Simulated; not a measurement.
Starting geometry of a relaxation of a model of amorphous C$_{192}$, as a machine-learned potential (CHGNet) left it. It is a model cell: composition and starting density were chosen by hand, and all elements were melted together.

```yaml
crystal:
  lattice:
    - [12.11983, 0.00000, 0.00000]
    - [0.00000, 12.11983, 0.00000]
    - [0.00000, 0.00000, 12.11983]
  atoms:
    - { symbol: C, position: [0.08663, 0.25275, 0.25695] }
    - { symbol: C, position: [0.31302, 0.02924, 0.46694] }
    - { symbol: C, position: [0.72711, 0.28089, 0.32542] }
    - { symbol: C, position: [0.77841, 0.80493, 0.32322] }
    - { symbol: C, position: [0.87434, 0.13563, 0.95139] }
    - { symbol: C, position: [0.00848, 0.60983, 0.08876] }
    - { symbol: C, position: [0.90126, 0.09988, 0.23030] }
    - { symbol: C, position: [0.09932, 0.89317, 0.12164] }
    - { symbol: C, position: [0.47801, 0.95081, 0.05582] }
    - { symbol: C, position: [0.78844, 0.81598, 0.08583] }
    - { symbol: C, position: [0.59023, 0.06074, 0.63608] }
    - { symbol: C, position: [0.29365, 0.98861, 0.00696] }
    - { symbol: C, position: [0.89355, 0.59734, 0.69685] }
    - { symbol: C, position: [0.50591, 0.40426, 0.76616] }
    - { symbol: C, position: [0.48106, 0.39577, 0.30026] }
    - { symbol: C, position: [0.27513, 0.04406, 0.11147] }
    - { symbol: C, position: [0.72313, 0.20147, 0.72345] }
    - { symbol: C, position: [0.06953, 0.36735, 0.24798] }
    - { symbol: C, position: [0.87734, 0.81562, 0.70758] }
    - { symbol: C, position: [0.40483, 0.96734, 0.97080] }
    - { symbol: C, position: [0.65187, 0.51699, 0.68216] }
    - { symbol: C, position: [0.31811, 0.31058, 0.34085] }
    - { symbol: C, position: [0.76544, 0.46317, 0.95214] }
    - { symbol: C, position: [0.19687, 0.99021, 0.75483] }
    - { symbol: C, position: [0.04205, 0.45302, 0.33356] }
    - { symbol: C, position: [0.09483, 0.54535, 0.16098] }
    - { symbol: C, position: [0.93227, 0.46349, 0.85222] }
    - { symbol: C, position: [0.96858, 0.17798, 0.88151] }
    - { symbol: C, position: [0.15785, 0.20207, 0.94540] }
    - { symbol: C, position: [0.58340, 0.44058, 0.33694] }
    - { symbol: C, position: [0.91797, 0.25117, 0.78711] }
    - { symbol: C, position: [0.33108, 0.64281, 0.72874] }
    - { symbol: C, position: [0.31646, 0.74362, 0.45259] }
    - { symbol: C, position: [0.52424, 0.97528, 0.68091] }
    - { symbol: C, position: [0.14463, 0.25078, 0.05659] }
    - { symbol: C, position: [0.30815, 0.73607, 0.33944] }
    - { symbol: C, position: [0.14207, 0.85859, 0.62619] }
    - { symbol: C, position: [0.99128, 0.03869, 0.63621] }
    - { symbol: C, position: [0.08380, 0.00219, 0.15734] }
    - { symbol: C, position: [0.25866, 0.35819, 0.63163] }
    - { symbol: C, position: [0.12635, 0.71546, 0.88660] }
    - { symbol: C, position: [0.85833, 0.87522, 0.80355] }
    - { symbol: C, position: [0.91298, 0.36267, 0.76970] }
    - { symbol: C, position: [0.58279, 0.79197, 0.62604] }
    - { symbol: C, position: [0.64855, 0.18599, 0.94581] }
    - { symbol: C, position: [0.68760, 0.08537, 0.90050] }
    - { symbol: C, position: [0.39059, 0.73204, 0.79687] }
    - { symbol: C, position: [0.24365, 0.29754, 0.43300] }
    - { symbol: C, position: [0.58775, 0.77748, 0.87244] }
    - { symbol: C, position: [0.68181, 0.79292, 0.80413] }
    - { symbol: C, position: [0.97346, 0.93827, 0.56518] }
    - { symbol: C, position: [0.55252, 0.90672, 0.33523] }
    - { symbol: C, position: [0.55028, 0.51624, 0.51611] }
    - { symbol: C, position: [0.32697, 0.39174, 0.93955] }
    - { symbol: C, position: [0.14652, 0.23791, 0.45609] }
    - { symbol: C, position: [0.13797, 0.63313, 0.34546] }
    - { symbol: C, position: [0.91086, 0.55918, 0.04238] }
    - { symbol: C, position: [0.89782, 0.09649, 0.34977] }
    - { symbol: C, position: [0.81942, 0.61192, 0.09483] }
    - { symbol: C, position: [0.44514, 0.23988, 0.91147] }
    - { symbol: C, position: [0.16312, 0.08118, 0.14927] }
    - { symbol: C, position: [0.75263, 0.89699, 0.16214] }
    - { symbol: C, position: [0.89921, 0.06302, 0.71777] }
    - { symbol: C, position: [0.60525, 0.69572, 0.56202] }
    - { symbol: C, position: [0.68995, 0.46428, 0.04114] }
    - { symbol: C, position: [0.81319, 0.71736, 0.14531] }
    - { symbol: C, position: [0.72114, 0.55449, 0.10549] }
    - { symbol: C, position: [0.14369, 0.86322, 0.01791] }
    - { symbol: C, position: [0.74291, 0.82119, 0.97865] }
    - { symbol: C, position: [0.37659, 0.42695, 0.47814] }
    - { symbol: C, position: [0.02580, 0.72325, 0.08126] }
    - { symbol: C, position: [0.85360, 0.54732, 0.79779] }
    - { symbol: C, position: [0.09712, 0.42162, 0.14997] }
    - { symbol: C, position: [0.68085, 0.80226, 0.69063] }
    - { symbol: C, position: [0.83395, 0.16724, 0.16881] }
    - { symbol: C, position: [0.85804, 0.20041, 0.58128] }
    - { symbol: C, position: [0.07009, 0.20884, 0.37094] }
    - { symbol: C, position: [0.35703, 0.53210, 0.74485] }
    - { symbol: C, position: [0.23902, 0.23235, 0.87016] }
    - { symbol: C, position: [0.22206, 0.68760, 0.28589] }
    - { symbol: C, position: [0.53798, 0.54002, 0.13514] }
    - { symbol: C, position: [0.04031, 0.84494, 0.57962] }
    - { symbol: C, position: [0.77691, 0.82489, 0.86886] }
    - { symbol: C, position: [0.64603, 0.10794, 0.72694] }
    - { symbol: C, position: [0.38538, 0.67973, 0.17917] }
    - { symbol: C, position: [0.82006, 0.17546, 0.05049] }
    - { symbol: C, position: [0.20747, 0.58291, 0.12489] }
    - { symbol: C, position: [0.20286, 0.25132, 0.65877] }
    - { symbol: C, position: [0.43137, 0.92812, 0.85830] }
    - { symbol: C, position: [0.41201, 0.81181, 0.46143] }
    - { symbol: C, position: [0.36581, 0.05369, 0.18268] }
    - { symbol: C, position: [0.79671, 0.85148, 0.52218] }
    - { symbol: C, position: [0.50345, 0.87765, 0.62172] }
    - { symbol: C, position: [0.58326, 0.89687, 0.05183] }
    - { symbol: C, position: [0.58238, 0.42989, 0.09065] }
    - { symbol: C, position: [0.33289, 0.42424, 0.69285] }
    - { symbol: C, position: [0.87303, 0.93311, 0.49483] }
    - { symbol: C, position: [0.14815, 0.09127, 0.78467] }
    - { symbol: C, position: [0.44772, 0.38590, 0.65836] }
    - { symbol: C, position: [0.80468, 0.06665, 0.89092] }
    - { symbol: C, position: [0.01379, 0.82222, 0.15408] }
    - { symbol: C, position: [0.82696, 0.88957, 0.25970] }
    - { symbol: C, position: [0.85604, 0.99862, 0.80016] }
    - { symbol: C, position: [0.25010, 0.68801, 0.64592] }
    - { symbol: C, position: [0.70015, 0.40318, 0.66040] }
    - { symbol: C, position: [0.63650, 0.58658, 0.17808] }
    - { symbol: C, position: [0.65355, 0.71394, 0.46006] }
    - { symbol: C, position: [0.28216, 0.36662, 0.51799] }
    - { symbol: C, position: [0.71690, 0.81783, 0.43252] }
    - { symbol: C, position: [0.09925, 0.76040, 0.99099] }
    - { symbol: C, position: [0.88383, 0.40369, 0.65580] }
    - { symbol: C, position: [0.59124, 0.11935, 0.53236] }
    - { symbol: C, position: [0.14203, 0.65288, 0.46596] }
    - { symbol: C, position: [0.62411, 0.82316, 0.97605] }
    - { symbol: C, position: [0.41667, 0.88420, 0.54941] }
    - { symbol: C, position: [0.55467, 0.95667, 0.23009] }
    - { symbol: C, position: [0.18642, 0.76681, 0.69132] }
    - { symbol: C, position: [0.46311, 0.44878, 0.54883] }
    - { symbol: C, position: [0.51995, 0.97890, 0.79793] }
    - { symbol: C, position: [0.71429, 0.01791, 0.40343] }
    - { symbol: C, position: [0.92346, 0.71140, 0.67115] }
    - { symbol: C, position: [0.04178, 0.13263, 0.59156] }
    - { symbol: C, position: [0.60738, 0.57848, 0.59609] }
    - { symbol: C, position: [0.23250, 0.42716, 0.00113] }
    - { symbol: C, position: [0.04273, 0.63886, 0.52650] }
    - { symbol: C, position: [0.87968, 0.47259, 0.96816] }
    - { symbol: C, position: [0.78868, 0.36985, 0.59101] }
    - { symbol: C, position: [0.40460, 0.47889, 0.93466] }
    - { symbol: C, position: [0.26231, 0.53239, 0.04161] }
    - { symbol: C, position: [0.44189, 0.59799, 0.11083] }
    - { symbol: C, position: [0.37814, 0.24171, 0.26764] }
    - { symbol: C, position: [0.74179, 0.23235, 0.21791] }
    - { symbol: C, position: [0.95122, 0.17041, 0.52775] }
    - { symbol: C, position: [0.54055, 0.59467, 0.82386] }
    - { symbol: C, position: [0.35663, 0.84614, 0.81661] }
    - { symbol: C, position: [0.21159, 0.95425, 0.63916] }
    - { symbol: C, position: [0.13504, 0.20308, 0.57131] }
    - { symbol: C, position: [0.38648, 0.40238, 0.36498] }
    - { symbol: C, position: [0.47185, 0.27836, 0.61111] }
    - { symbol: C, position: [0.92370, 0.51333, 0.62303] }
    - { symbol: C, position: [0.26571, 0.65984, 0.18205] }
    - { symbol: C, position: [0.56507, 0.32589, 0.14012] }
    - { symbol: C, position: [0.63744, 0.63121, 0.38061] }
    - { symbol: C, position: [0.78133, 0.27217, 0.52785] }
    - { symbol: C, position: [0.46691, 0.82261, 0.35224] }
    - { symbol: C, position: [0.20508, 0.19445, 0.75938] }
    - { symbol: C, position: [0.98433, 0.53357, 0.52188] }
    - { symbol: C, position: [0.66608, 0.37126, 0.33689] }
    - { symbol: C, position: [0.31644, 0.96487, 0.55991] }
    - { symbol: C, position: [0.12818, 0.19577, 0.15943] }
    - { symbol: C, position: [0.76240, 0.71542, 0.25284] }
    - { symbol: C, position: [0.33262, 0.07800, 0.37825] }
    - { symbol: C, position: [0.57979, 0.32733, 0.80407] }
    - { symbol: C, position: [0.65028, 0.91771, 0.40142] }
    - { symbol: C, position: [0.67556, 0.64228, 0.27115] }
    - { symbol: C, position: [0.71014, 0.21704, 0.03572] }
    - { symbol: C, position: [0.97194, 0.00685, 0.20002] }
    - { symbol: C, position: [0.63963, 0.91965, 0.15341] }
    - { symbol: C, position: [0.57815, 0.53596, 0.40708] }
    - { symbol: C, position: [0.52418, 0.20983, 0.55785] }
    - { symbol: C, position: [0.66410, 0.25676, 0.13644] }
    - { symbol: C, position: [0.84985, 0.17931, 0.70427] }
    - { symbol: C, position: [0.17202, 0.78643, 0.80692] }
    - { symbol: C, position: [0.40525, 0.75337, 0.27589] }
    - { symbol: C, position: [0.37664, 0.55439, 0.01988] }
    - { symbol: C, position: [0.75166, 0.53018, 0.84653] }
    - { symbol: C, position: [0.47471, 0.31327, 0.22183] }
    - { symbol: C, position: [0.35948, 0.12734, 0.27852] }
    - { symbol: C, position: [0.67265, 0.12049, 0.44577] }
    - { symbol: C, position: [0.07808, 0.55726, 0.28569] }
    - { symbol: C, position: [0.83366, 0.00882, 0.40558] }
    - { symbol: C, position: [0.99738, 0.72792, 0.58453] }
    - { symbol: C, position: [0.65233, 0.55721, 0.79343] }
    - { symbol: C, position: [0.78390, 0.82419, 0.63629] }
    - { symbol: C, position: [0.15205, 0.36744, 0.06217] }
    - { symbol: C, position: [0.73162, 0.22775, 0.43388] }
    - { symbol: C, position: [0.45947, 0.98814, 0.16426] }
    - { symbol: C, position: [0.00573, 0.45851, 0.43887] }
    - { symbol: C, position: [0.55248, 0.24926, 0.89944] }
    - { symbol: C, position: [0.34297, 0.28267, 0.90088] }
    - { symbol: C, position: [0.23207, 0.88877, 0.83512] }
    - { symbol: C, position: [0.24023, 0.68889, 0.52095] }
    - { symbol: C, position: [0.67446, 0.31130, 0.73285] }
    - { symbol: C, position: [0.61453, 0.04571, 0.82142] }
    - { symbol: C, position: [0.93838, 0.89728, 0.21661] }
    - { symbol: C, position: [0.96956, 0.16137, 0.40961] }
    - { symbol: C, position: [0.50159, 0.70217, 0.83525] }
    - { symbol: C, position: [0.07653, 0.13728, 0.88237] }
    - { symbol: C, position: [0.45599, 0.50320, 0.82234] }
    - { symbol: C, position: [0.03511, 0.52371, 0.85002] }
    - { symbol: C, position: [0.08924, 0.60858, 0.85890] }
    - { symbol: C, position: [0.21717, 0.92228, 0.95289] }
```

Method: PBE-D3(BJ), scalar-relativistic without spin-orbit coupling (plane waves to 420 eV, PAW). Sampling: one k-point at (1/4, 1/4, 1/4); Fermi-Dirac width 0.05 eV; no spin polarisation. One k-point is coarse where levels lie close to the Fermi energy, as here: forces can move by some tenths of an eV/Å on a denser mesh. The cell may change its volume and shape.

Neighbours within C-C 1.78 Å count as bonded.

Task: What does the relaxation do?

Result: The energy falls by 83 meV/atom in 57 steps, and the largest force component goes from 3.66 to 0.012 eV/Å. The calculation finished and met its thresholds. The volume changes by -3.6 %, to 1715.6 Å³ (the energy change holds a step of up to some meV/atom where a fresh plane-wave basis is taken at the new cell). Stress components of up to 0.0 GPa stay. Mean coordination at one set of cut-offs (metal atoms count anions alone where O, N, F or Cl are present): C 2.99 to 3.07. A later run seeded with moments kept them and lay lower, so this end isn't the lowest state found.

Task: Which 6 atoms move most, and how (Å, apart from the cell's own change and a common shift)?

Result: 
```tsv
atom	dx	dy	dz
C38	0.85	0.31	1.15
C133	0.36	-1.14	0.10
C63	0.58	0.06	0.82
C122	0.57	-0.52	0.17
C176	0.63	-0.36	-0.26
C144	0.58	-0.36	-0.07
```
